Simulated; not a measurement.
ZrN: thickness series

Start from ZrN in the rock salt structure (space group Fm-3m, No. 225; a = 4.595 Å). Axes: x, y, z lie along the cube axes.

Free-standing slabs (2 atom(s) a layer) normal to the z axis with 15 Å of vacuum; in-plane cell held at bulk.

Calculations: PBE, no SOC.

Notes on the quantities. excess energy per area of both faces: slab less bulk energy over the cell's area: twice a surface energy; uncertain by up to 0.2 J/m²; layer's space group: with vacuum.

```tsv
case	shortest interatomic distance	excess energy per area of both faces	layer's space group
base	2.297 Å	–	–
1 layer	2.297 Å	–	P4/mmm (No. 123)
2 layers	2.242 Å	2.8 J/m²	P4/nmm (No. 129)
3 layers	2.161 Å	2.7 J/m²	P4/mmm (No. 123)
4 layers	2.143 Å	2.8 J/m²	P4/nmm (No. 129)
5 layers	2.179 Å	2.8 J/m²	P4/mmm (No. 123)
6 layers	2.142 Å	2.7 J/m²	P4/nmm (No. 129)
7 layers	2.168 Å	2.8 J/m²	P4/mmm (No. 123)
```

Slab and bulk use different k-meshes, which limits the precision of the excess energy. Stability against distortions to lower symmetry was not tested. All final runs are without spin polarisation. An odd electron count without spin: ZrN.
